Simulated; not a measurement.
A junction of LiBr and KF (rock salt type) with the (001) plane, the lattice of BaO, plain interfaces has a valence offset of -1.35 eV and a conduction offset of +0.28 eV (KF less LiBr; cell of 6/6 layers).

Plane-wave PAW runs of the program at 420 eV without spin–orbit coupling: superlattices relaxed at PBE give the line-up of the potential, and HSE06 the edges of the strained bulks, on coarser meshes and at the points of PBE's edges. Conduction edges are the lowest valleys, and lattices are PBE's, which mostly lie over measured ones. Materials are held in the type named, stable or not, and perovskites are cubic and untilted by symmetry.

The pair is picked from cases where an offset moves by 0.05 eV or more; jumps well above some 0.2 eV per 1 % of strain, or 0.6 eV, are left out as doubtful line-ups.

**Question.** How do they change on going to the lattice of LiBr, all else kept?

**Answer.** The valence offset moves by +0.23 eV to -1.12 eV, and the conduction offset moves by +0.26 eV to +0.54 eV.
